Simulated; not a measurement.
```
CELL_PARAMETERS angstrom
      4.01929     0.00000     0.00000
      0.00000     4.01929     0.00000
      0.00000     0.00000    39.54688
ATOMIC_POSITIONS crystal
  Ba 0.00000 0.00000 0.00079
  O  0.50000 0.50000 0.00105
  Ti 0.50000 0.50000 0.05165
  O  0.50000 0.00000 0.05161
  O  0.00000 0.50000 0.05161
  Ba 0.00000 0.00000 0.10255
  O  0.50000 0.50000 0.10255
  Ti 0.50000 0.50000 0.15334
  O  0.50000 0.00000 0.15334
  O  0.00000 0.50000 0.15334
  Ba 0.00000 0.00000 0.20417
  O  0.50000 0.50000 0.20417
  Ti 0.50000 0.50000 0.25498
  O  0.50000 0.00000 0.25498
  O  0.00000 0.50000 0.25498
  Ba 0.00000 0.00000 0.30579
  O  0.50000 0.50000 0.30579
  Ti 0.50000 0.50000 0.35660
  O  0.50000 0.00000 0.35660
  O  0.00000 0.50000 0.35660
  Ba 0.00000 0.00000 0.40741
  O  0.50000 0.50000 0.40741
  Ti 0.50000 0.50000 0.45824
  O  0.50000 0.00000 0.45824
  O  0.00000 0.50000 0.45824
  Ba 0.00000 0.00000 0.50903
  O  0.50000 0.50000 0.50903
  Ti 0.50000 0.50000 0.55993
  O  0.50000 0.00000 0.55997
  O  0.00000 0.50000 0.55997
  Ba 0.00000 0.00000 0.61079
  O  0.50000 0.50000 0.61053
  Ti 0.50000 0.50000 0.66166
  O  0.50000 0.00000 0.66284
  O  0.00000 0.50000 0.66284
  Ca 0.00000 0.00000 0.70921
  O  0.50000 0.50000 0.70942
  Ti 0.50000 0.50000 0.75768
  O  0.50000 0.00000 0.75768
  O  0.00000 0.50000 0.75768
  Ca 0.00000 0.00000 0.80579
  O  0.50000 0.50000 0.80579
  Ti 0.50000 0.50000 0.85390
  O  0.50000 0.00000 0.85390
  O  0.00000 0.50000 0.85390
  Ca 0.00000 0.00000 0.90237
  O  0.50000 0.50000 0.90216
  Ti 0.50000 0.50000 0.94992
  O  0.50000 0.00000 0.94874
  O  0.00000 0.50000 0.94874
```

These are PBE (plane waves to 420 eV, PAW) values and carry that method's errors. Scalar-relativistic, without spin–orbit coupling; the runs are not spin-polarised; PBE gaps are too small against experiment. Its k-point mesh 6×6×1, Fermi–Dirac width 0.01 eV.

Q: This cell holds two materials in layers. Name them, and give its gap.

A: A (001) superlattice of 7 unit cells of BaTiO3 and 3 of CaTiO3 (both in the cubic perovskite type), in-plane lattice that of BaTiO3; the cell holds Ba7O30Ti10Ca3 (BaTiO3 and CaTiO3 held in this type, which need not be the stable form; untilted and non-polar, as the cell's symmetry holds it, where a distortion can lie lower).
```
Item                                                                                      Result
-------------------------------------------------------------------------  ---------------------
strain of bulk CaTiO3 held on this lattice, in plane and along the normal  +3.53 %, then -1.83 %
PBE gap of the superlattice over the mesh and listed points off it                       1.69 eV
```
